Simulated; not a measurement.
Li, response to strain

The reference is Li in the bcc (W type) structure (space group Im-3m, No. 229; a = 3.4343 Å; relaxed with 0.1 eV smearing).

Strains are applied to the cell and any free atomic positions relax.

All numbers come from PBEsol (plane waves to 420 eV, PAW, without spin-orbit coupling).

Candidates:
(a) isotropic strain −3.00 %
(b) isotropic strain −1.00 %
(c) isotropic strain −2.00 %
(d) isotropic strain −1.50 %

Notes on the quantities. energy relative to the base: free energy F.

Order them by energy relative to the base, highest first.

(a) isotropic strain −3.00 % (+7.6 meV/atom), (c) isotropic strain −2.00 % (+3.3 meV/atom), (d) isotropic strain −1.50 % (+1.8 meV/atom), (b) isotropic strain −1.00 % (+0.8 meV/atom)

Whether these cells are dynamically stable was not tested.

The program is an electronic-structure code.
